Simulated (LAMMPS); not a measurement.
Simulation of 360 Pt atoms arriving one at a time, 3 ps apart with 0.2 eV each, on 1068 Å² of the (001) face of Cu (fcc) held at 270 K.

Level of theory: classical MD, pair style eam, the elements' _u3.eam files (universal-3 set of Foiles, Baskes and Daw); code LAMMPS.

Question: Estimate for this model the rms roughness (over the tops of 6 x 6 columns that divide the face), the share of arrivals that stuck, and whether the film grown is crystalline or amorphous.

Answer: rms roughness: 0.89 Å; share of arrivals that stuck: 360 of 360; film grown: crystalline.

Caution: growth rates of MD are many orders above those of real deposition.
